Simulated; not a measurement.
Time series of an NVE run of composition Si2Mo, cell Si32Mo16, first heated far above this temperature, then brought to it [in the run: it was liquid; density 4.93 g/cm³]. Computed with PBE (plane waves, PAW). Free energies are counted from the first row's. On the run's last frame a denser k-mesh moved the forces by 0.083 eV/Å rms, the static pressure by -0.05 GPa and the free energy by 0 meV/atom, which is about how far such values are converged.

```json
[
 {"t (fs)": "0.0", "F − F0 (eV)": "0.000", "E_kin (eV)": "16.808", "P (GPa)": "2.03"},
 {"t (fs)": "207.0", "F − F0 (eV)": "-1.347", "E_kin (eV)": "18.148", "P (GPa)": "0.49"},
 {"t (fs)": "414.0", "F − F0 (eV)": "-1.050", "E_kin (eV)": "17.853", "P (GPa)": "-0.87"},
 {"t (fs)": "621.0", "F − F0 (eV)": "-2.040", "E_kin (eV)": "18.845", "P (GPa)": "-0.47"},
 {"t (fs)": "828.0", "F − F0 (eV)": "-1.441", "E_kin (eV)": "18.240", "P (GPa)": "2.82"},
 {"t (fs)": "1035.0", "F − F0 (eV)": "-1.315", "E_kin (eV)": "18.119", "P (GPa)": "0.25"},
 {"t (fs)": "1242.0", "F − F0 (eV)": "-1.020", "E_kin (eV)": "17.826", "P (GPa)": "1.93"},
 {"t (fs)": "1449.0", "F − F0 (eV)": "-2.385", "E_kin (eV)": "19.193", "P (GPa)": "0.56"},
 {"t (fs)": "1656.0", "F − F0 (eV)": "-1.891", "E_kin (eV)": "18.693", "P (GPa)": "-1.82"},
 {"t (fs)": "1863.0", "F − F0 (eV)": "-3.696", "E_kin (eV)": "20.499", "P (GPa)": "-1.54"},
 {"t (fs)": "2070.0", "F − F0 (eV)": "0.352", "E_kin (eV)": "16.453", "P (GPa)": "0.83"},
 {"t (fs)": "2277.0", "F − F0 (eV)": "0.853", "E_kin (eV)": "15.955", "P (GPa)": "-0.20"},
 {"t (fs)": "2484.0", "F − F0 (eV)": "1.056", "E_kin (eV)": "15.750", "P (GPa)": "2.59"},
 {"t (fs)": "2691.0", "F − F0 (eV)": "1.153", "E_kin (eV)": "15.653", "P (GPa)": "3.09"},
 {"t (fs)": "2898.0", "F − F0 (eV)": "-1.084", "E_kin (eV)": "17.890", "P (GPa)": "1.59"},
 {"t (fs)": "3105.0", "F − F0 (eV)": "1.000", "E_kin (eV)": "15.805", "P (GPa)": "5.79"},
 {"t (fs)": "3312.0", "F − F0 (eV)": "-0.681", "E_kin (eV)": "17.486", "P (GPa)": "2.42"},
 {"t (fs)": "3519.0", "F − F0 (eV)": "-1.060", "E_kin (eV)": "17.864", "P (GPa)": "0.29"},
 {"t (fs)": "3726.0", "F − F0 (eV)": "0.456", "E_kin (eV)": "16.346", "P (GPa)": "4.12"},
 {"t (fs)": "3933.0", "F − F0 (eV)": "-1.880", "E_kin (eV)": "18.683", "P (GPa)": "0.54"},
 {"t (fs)": "4140.0", "F − F0 (eV)": "-0.107", "E_kin (eV)": "16.911", "P (GPa)": "1.90"},
 {"t (fs)": "4347.0", "F − F0 (eV)": "-2.070", "E_kin (eV)": "18.867", "P (GPa)": "1.14"},
 {"t (fs)": "4554.0", "F − F0 (eV)": "1.273", "E_kin (eV)": "15.536", "P (GPa)": "1.04"},
 {"t (fs)": "4761.0", "F − F0 (eV)": "-1.681", "E_kin (eV)": "18.482", "P (GPa)": "1.04"},
 {"t (fs)": "4968.0", "F − F0 (eV)": "-1.459", "E_kin (eV)": "18.265", "P (GPa)": "-0.43"},
 {"t (fs)": "5175.0", "F − F0 (eV)": "-1.226", "E_kin (eV)": "18.030", "P (GPa)": "1.35"},
 {"t (fs)": "5382.0", "F − F0 (eV)": "-1.382", "E_kin (eV)": "18.183", "P (GPa)": "2.60"},
 {"t (fs)": "5589.0", "F − F0 (eV)": "-3.244", "E_kin (eV)": "20.037", "P (GPa)": "2.77"},
 {"t (fs)": "5796.0", "F − F0 (eV)": "-0.553", "E_kin (eV)": "17.356", "P (GPa)": "2.78"},
 {"t (fs)": "6003.0", "F − F0 (eV)": "0.904", "E_kin (eV)": "15.895", "P (GPa)": "5.62"},
 {"t (fs)": "6210.0", "F − F0 (eV)": "-1.729", "E_kin (eV)": "18.531", "P (GPa)": "-0.42"},
 {"t (fs)": "6417.0", "F − F0 (eV)": "-0.881", "E_kin (eV)": "17.683", "P (GPa)": "2.18"},
 {"t (fs)": "6624.0", "F − F0 (eV)": "-0.691", "E_kin (eV)": "17.495", "P (GPa)": "2.97"},
 {"t (fs)": "6831.0", "F − F0 (eV)": "-0.733", "E_kin (eV)": "17.536", "P (GPa)": "2.22"},
 {"t (fs)": "7038.0", "F − F0 (eV)": "-0.234", "E_kin (eV)": "17.042", "P (GPa)": "2.20"}
]
```

Q: Estimate the mean temperature and pressure of the run and judge its energy conservation.

A: With 3N − 3 = 141 degrees of freedom, T = 2⟨E_kin⟩/((3N − 3)k_B) = 2860 ± 19 K over all steps; mean pressure 1.86 ± 0.34 GPa; F + E_kin drifts by 0.00 meV/atom per ps, negligible against the kinetic energy.
